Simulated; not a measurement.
Start of a relaxation of (BN)1/(BeO)5 wurtzite (10-10) superlattice on BeO (BN held in this type, which need not be the stable form):

```xyz
24
Lattice="2.7118 0.0000 0.0000 0.0000 4.4045 0.0000 0.0000 0.0000 13.8842" Properties=species:S:1:pos:R:3 pbc="T T T"
B      0.0000     0.0000     0.0000
N      0.0000     1.6561     0.0000
B      1.3559     2.2023     0.7139
N      1.3559     3.8584     0.7139
Be     1.3559     0.0000     2.2107
O      1.3559     1.6561     2.2107
Be     0.0000     2.2023     2.9935
O      0.0000     3.8584     2.9935
Be     0.0000     0.0000     4.5592
O      0.0000     1.6561     4.5592
Be     1.3559     2.2023     5.3420
O      1.3559     3.8584     5.3420
Be     1.3559     0.0000     6.9077
O      1.3559     1.6561     6.9077
Be     0.0000     2.2023     7.6905
O      0.0000     3.8584     7.6905
Be     0.0000     0.0000     9.2561
O      0.0000     1.6561     9.2561
Be     1.3559     2.2023    10.0390
O      1.3559     3.8584    10.0390
Be     1.3559     0.0000    11.6046
O      1.3559     1.6561    11.6046
Be     0.0000     2.2023    12.3874
O      0.0000     3.8584    12.3874
```

Method: PBE (plane waves to 420 eV, PAW). Scalar-relativistic, without spin–orbit coupling. Its k-point mesh 9×6×2, Fermi–Dirac width 0.01 eV.

Held fixed: cell quantities a, b, angles; free forces relaxed under 0.02 eV/Å.

Question: What does it relax into, and how much energy is released?

Answer: The energy falls by 0.408 eV, and the end has space group Pmn2_1, which the start had and the run cannot lower.

```xyz
24
Lattice="2.7118 0.0000 0.0000 0.0000 4.4045 0.0000 0.0000 0.0000 13.9607" Properties=species:S:1:pos:R:3 pbc="T T T"
B      0.0000    -0.0473     0.0206
N      0.0000     1.5476     0.0784
B      1.3559     2.1550     0.6972
N      1.3559     3.7498     0.6395
Be     1.3559    -0.0311     2.2370
O      1.3559     1.6842     2.2270
Be     0.0000     2.2255     3.0259
O      0.0000     3.8786     3.0528
Be     0.0000     0.0138     4.6027
O      0.0000     1.6791     4.5869
Be     1.3559     2.2190     5.3774
O      1.3559     3.8816     5.3890
Be     1.3559     0.0153     6.9512
O      1.3559     1.6794     6.9422
Be     0.0000     2.2175     7.7274
O      0.0000     3.8817     7.7363
Be     0.0000     0.0168     9.3012
O      0.0000     1.6793     9.2895
Be     1.3559     2.2160    10.0758
O      1.3559     3.8813    10.0917
Be     1.3559     0.0232    11.6527
O      1.3559     1.6764    11.6257
Be     0.0000     2.1712    12.4415
O      0.0000     3.8864    12.4516
```
